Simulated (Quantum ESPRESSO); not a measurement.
Output of a Quantum ESPRESSO run (abridged):

```
     Message from routine setup:
     using ibrav=0 with symmetry is DISCOURAGED, use correct ibrav instead
     G-vector sticks info
     --------------------
     sticks:   dense  smooth     PW     G-vecs:    dense   smooth      PW
     Sum        1613     803    271                31223    11009    2185

     bravais-lattice index     =            0
     lattice parameter (alat)  =       9.8073  a.u.
     unit-cell volume          =     231.6845 (a.u.)^3
     number of atoms/cell      =            4
     number of atomic types    =            3
     number of electrons       =        28.00
     number of Kohn-Sham states=           18
     kinetic-energy cutoff     =      50.0000  Ry
     charge density cutoff     =     400.0000  Ry
     scf convergence threshold =      1.0E-10
     mixing beta               =       0.4000
     number of iterations used =            8  plain     mixing
     Exchange-correlation= SLA  PW   PSX  PSC
                           (   1   4  10   8   0   0   0)

     crystal axes: (cart. coord. in units of alat)
               a(1) = (   0.273355   0.157821   0.948878 )
               a(2) = (  -0.273355   0.157821   0.948878 )
               a(3) = (   0.000000  -0.315643   0.948878 )

     reciprocal axes: (cart. coord. in units 2 pi/alat)
               b(1) = (  1.829126  1.056046  0.351292 )
               b(2) = ( -1.829126  1.056046  0.351292 )
               b(3) = (  0.000000 -2.112092  0.351292 )

     ./v_pbesol_v1.4.uspp.F.UPF
     Pseudo is Ultrasoft + core correction, Zval = 13.0
     Using radial grid of  853 points,  6 beta functions with:
     Q(r) pseudized with  8 coefficients,  rinner =    1.100   1.100   1.100
                                                       1.100   1.100

     ./o_pbesol_v1.2.uspp.F.UPF
     Pseudo is Ultrasoft + core correction, Zval =  6.0
     Using radial grid of  737 points,  5 beta functions with:
     Q(r) pseudized with  8 coefficients,  rinner =    0.900   0.900   0.900
                                                       0.900   0.900

     ./li_pbesol_v1.4.uspp.F.UPF
     Pseudo is Ultrasoft, Zval =  3.0
     Using radial grid of  751 points,  5 beta functions with:
     Q(r) pseudized with 10 coefficients,  rinner =    1.150   1.150   1.150

     atomic species   valence    mass     pseudopotential
     V                13.00    50.94150     V ( 1.00)
     O                 6.00    15.99900     O ( 1.00)
     Li                3.00     6.94000     Li( 1.00)

     Starting magnetic structure
     atomic species   magnetization
     V               0.154
     O               0.000
     Li              0.000

     12 Sym. Ops., with inversion, found

   Cartesian axes

     site n.     atom                  positions (alat units)
         1        V      tau(   1) = (   0.0000000   0.0000000   1.4233171  )
         2        O      tau(   2) = (   0.0000000   0.0000000   0.6883162  )
         3        O      tau(   3) = (   0.0000000   0.0000000   2.1583181  )
         4        Li     tau(   4) = (   0.0000000   0.0000000   0.0000000  )

     number of k points=    44  Fermi-Dirac smearing, width (Ry)=  0.0073
                       cart. coord. in units 2pi/alat
        k(    1) = (   0.0000000   0.0000000   0.0000000), wk =   0.0029155
        k(    2) = (   0.0000000  -0.3017275   0.0501846), wk =   0.0174927
        k(    3) = (   0.0000000  -0.6034550   0.1003692), wk =   0.0174927
   [... 41 lines left out ...]

     Dense  grid:    31223 G-vectors     FFT dimensions: (  64,  64,  64)

     Smooth grid:    11009 G-vectors     FFT dimensions: (  45,  45,  45)

     Initial potential from superposition of free atoms

     starting charge      27.5480, renormalised to      28.0000

     negative rho (up, down):  3.526E-04 2.560E-04

     Self-consistent Calculation

     iteration #  1     ecut=    50.00 Ry     beta= 0.40
     Davidson diagonalization with overlap
     ethr =  1.00E-02,  avg # of iterations =  2.0

     negative rho (up, down):  4.004E-04 5.674E-04

     total energy              =    -223.74163165 Ry
     estimated scf accuracy    <       1.29792733 Ry

     total magnetization       =     1.03 Bohr mag/cell
     absolute magnetization    =     1.05 Bohr mag/cell

     iteration #  2     ecut=    50.00 Ry     beta= 0.40
     Davidson diagonalization with overlap
     ethr =  4.64E-03,  avg # of iterations =  3.6

     negative rho (up, down):  1.875E-04 5.786E-04

     total energy              =    -223.92077599 Ry
     estimated scf accuracy    <       1.30301941 Ry

     total magnetization       =     1.60 Bohr mag/cell
     absolute magnetization    =     1.63 Bohr mag/cell

     iteration #  3     ecut=    50.00 Ry     beta= 0.40
     Davidson diagonalization with overlap
     ethr =  4.64E-03,  avg # of iterations =  1.9

     negative rho (up, down):  1.125E-04 7.690E-04

     total energy              =    -224.17823465 Ry
     estimated scf accuracy    <       0.07141504 Ry

     total magnetization       =     1.25 Bohr mag/cell
     absolute magnetization    =     1.27 Bohr mag/cell

   [... 35 blocks of this kind left out ...]

     iteration # 39     ecut=    50.00 Ry     beta= 0.40
     Davidson diagonalization with overlap
     ethr =  7.91E-13,  avg # of iterations =  4.8

     negative rho (up, down):  3.585E-04 5.402E-04

     total energy              =    -224.18851123 Ry
     estimated scf accuracy    <          1.5E-10 Ry

     total magnetization       =     0.26 Bohr mag/cell
     absolute magnetization    =     0.26 Bohr mag/cell

     iteration # 40     ecut=    50.00 Ry     beta= 0.40
     Davidson diagonalization with overlap
     ethr =  5.36E-13,  avg # of iterations =  3.0

     negative rho (up, down):  3.585E-04 5.402E-04

     Magnetic moment per site  (integrated on atomic sphere of radius R)
     atom   1 (R=0.157)  charge=  9.8072  magn=  0.1905
     atom   2 (R=0.157)  charge=  5.4895  magn=  0.0047
     atom   3 (R=0.157)  charge=  5.4895  magn=  0.0047
     atom   4 (R=0.169)  charge=  2.1908  magn= -0.0002

     End of self-consistent calculation

 ------ SPIN UP ------------

          k = 0.0000 0.0000 0.0000 (  1377 PWs)   bands (ev):

   -53.0623 -33.3691 -26.9979 -26.8792 -26.8792  -8.8045  -7.3519   3.8631
     6.0659   6.0659   8.0957   8.6395   8.6395  11.7569  11.7569  12.5202
    14.9921  14.9921

          k = 0.0000-0.3017 0.0502 (  1376 PWs)   bands (ev):

   -53.0488 -33.3626 -26.9821 -26.9726 -26.8998  -8.5549  -7.3758   4.1907
     5.5659   6.1725   7.5441   8.2556   8.3291  11.7688  12.1572  12.6363
    14.5786  14.9720

   [... 42 blocks of this kind left out ...]

 ------ SPIN DOWN ----------

          k = 0.0000 0.0000 0.0000 (  1377 PWs)   bands (ev):

   -52.8149 -33.3695 -26.7672 -26.6306 -26.6306  -8.7865  -7.3371   3.9080
     6.1199   6.1199   8.1031   8.6511   8.6511  12.0297  12.0297  12.7111
    15.1101  15.1101

          k = 0.0000-0.3017 0.0502 (  1376 PWs)   bands (ev):

   -52.8013 -33.3629 -26.7451 -26.7311 -26.6514  -8.5369  -7.3615   4.2339
     5.6146   6.2216   7.5745   8.2840   8.3387  12.0160  12.4203  12.8315
    14.6990  15.0928

   [... 42 blocks of this kind left out ...]

     the Fermi energy is    12.2316 ev

!    total energy              =    -224.18851124 Ry
     estimated scf accuracy    <          7.3E-11 Ry
     smearing contrib. (-TS)   =      -0.00511568 Ry
     internal energy E=F+TS    =    -224.18339555 Ry

     The total energy is F=E-TS. E is the sum of the following terms:
     one-electron contribution =    -100.80954760 Ry
     hartree contribution      =      63.43783163 Ry
     xc contribution           =     -37.38443172 Ry
     ewald contribution        =    -149.42724786 Ry

     total magnetization       =     0.26 Bohr mag/cell
     absolute magnetization    =     0.26 Bohr mag/cell

     convergence has been achieved in  40 iterations

     negative rho (up, down):  3.585E-04 5.402E-04

     Forces acting on atoms (cartesian axes, Ry/au):

     atom    1 type  1   force =     0.00000000    0.00000000   -0.00000000
     atom    2 type  2   force =    -0.00000000    0.00000000    0.04562281
     atom    3 type  2   force =     0.00000000    0.00000000   -0.04562281
     atom    4 type  3   force =    -0.00000000    0.00000000    0.00000000

     Total force =     0.064520     Total SCF correction =     0.000004

     negative rho (up, down):  3.585E-04 5.402E-04
          total   stress  (Ry/bohr**3)                   (kbar)     P=       -6.16
  -0.00025728   0.00000000   0.00000000          -37.85        0.00        0.00
   0.00000000  -0.00025728  -0.00000000            0.00      -37.85       -0.00
   0.00000000   0.00000000   0.00038898            0.00        0.00       57.22

   JOB DONE.
```

**Question.** Write an input that gives this output.

**Answer.** Other spellings and defaults could give the same log, and not every line can be read from it. The input that was run (DFT, PBEsol, plane waves, GBRV 1.5 ultrasoft (PBESOL) pseudopotentials):

```fortran
&CONTROL
   calculation = 'scf',
   prefix = 'run',
   outdir = './tmp/',
   pseudo_dir = './',
   tprnfor = .true.,
   tstress = .true.,
/
&SYSTEM
   ibrav = 0,
   nat = 4,
   ntyp = 3,
   ecutwfc = 50,
   ecutrho = 400,
   occupations = 'smearing',
   smearing = 'fd',
   degauss = 0.0073499,
   nspin = 2,
   starting_magnetization(1) = 0.154,
/
&ELECTRONS
   conv_thr = 1.0d-10,
   mixing_beta = 0.4,
/
ATOMIC_SPECIES
V     50.9415  v_pbesol_v1.4.uspp.F.UPF
O     15.9990  o_pbesol_v1.2.uspp.F.UPF
Li     6.9400  li_pbesol_v1.4.uspp.F.UPF
ATOMIC_POSITIONS {angstrom}
V     0.00000000    0.00000000    7.38670050
O     0.00000000    0.00000000    3.57220836
O     0.00000000    0.00000000   11.20119264
Li    0.00000000    0.00000000    0.00000000
K_POINTS {automatic}
7 7 7  0 0 0
CELL_PARAMETERS {angstrom}
   1.41865003     0.81905798     4.92446700
  -1.41865003     0.81905798     4.92446700
   0.00000000    -1.63811596     4.92446700
```

The starting cell comes from a database of published, mostly measured structures (it also holds non-ambient and calculated ones), without a prior relaxation at this level. The moments shrank to a small part of their start, a low-spin state that need not be the lowest. Forces in this geometry exceed 1 eV/Å.
